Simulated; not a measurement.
Starting structure for Au on the 1x1 (101) surface of anatase TiO2 (cut with top plane O), one in a 2x1 cell, started at the site 'over Ti at depth 1.4 Å'.

Host crystal: anatase TiO2, with a band gap (PBE, scalar-relativistic without spin-orbit coupling).

```xyz
37
Lattice="7.5975 0.0000 0.0000 1.8994 5.2090 0.0000 0.0000 0.0000 28.5000" Properties=species:S:1:pos:R:3 pbc="T T T"
O      1.8994     2.2734     9.5548
O      5.6981     2.2734     9.5548
Ti     1.8994     3.8696    10.4672
Ti     5.6981     3.8696    10.4672
O      3.7988     4.3968    10.2347
O      7.5975     4.3968    10.2347
O      3.7988     0.6610    10.9426
O      7.5975     0.6610    10.9426
Ti     1.8994     1.0646    10.9433
Ti     5.6981     1.0646    10.9433
O      1.8994     2.8956    11.9562
O      5.6981     2.8956    11.9562
O      1.8994     0.6402    13.0347
O      5.6981     0.6402    13.0347
Ti     1.8994     2.3918    13.9586
Ti     5.6982     2.3918    13.9586
O      3.7988     2.8112    14.0001
O      7.5975     2.8112    14.0001
O      1.8994     4.3244    14.4999
O      5.6981     4.3244    14.4999
Ti     3.7987     4.7437    14.5414
Ti     7.5975     4.7437    14.5414
O      1.8994     1.2863    15.4653
O      5.6981     1.2863    15.4653
O      3.7987     4.2399    16.5438
O      7.5975     4.2399    16.5438
Ti     1.8994     0.8619    17.5567
Ti     5.6981     0.8619    17.5567
O      3.7988     1.2655    17.5574
O      7.5975     1.2655    17.5574
O      1.8994     2.7387    18.2653
O      5.6981     2.7387    18.2653
Ti     3.7988     3.2660    18.0328
Ti     7.5975     3.2660    18.0328
O      3.7988     4.8621    18.9452
O      7.5975     4.8621    18.9452
Au     1.8994     0.8620    20.6252
```

Computed with PBE (plane waves to 420 eV, PAW).

Slab: 37 atoms, 9.4 Å thick at the start under the adsorbate (thin: gaps and levels are the slab's own); k 3x4x1, smearing 0.01 eV, dipole-corrected; 14 atoms held, the rest relaxed; no symmetry held; spin-polarised, no spin-orbit, no U, no dispersion correction. Held atoms (counted from 1): 1, 2, 3, 4, 5, 6, 7, 8, 9, 10, 11, 12, 13, 14.

**Question.** Which atoms move most when this structure relaxes, how far, and what energy is gained?

**Answer.** the energy falls by 0.23 eV. The run ends with a moment of 1.0 μB a cell, a value that depends on the mesh. At the end it is bonded to O + Ti. In PBE this state lies 0.09 eV over the lowest of the starts that converged ('hollow O-O-O over O at depth 4.4 Å'). Moves over a fifth of the largest (Å, atoms counted from 1):

```
atom    Δx     Δy    Δz
----  ----  -----  ----
Au37  0.00  -1.41  0.50
```

Path of the relaxation:

```tsv
step	E − E_final (eV)	largest force component (eV/Å)
1	0.226	1.142
3	0.043	0.207
4	0.029	0.108
6	0.007	0.059
8	0.002	0.050
10	0.001	0.029
12	0.001	0.009
14	0.000	0.022
```
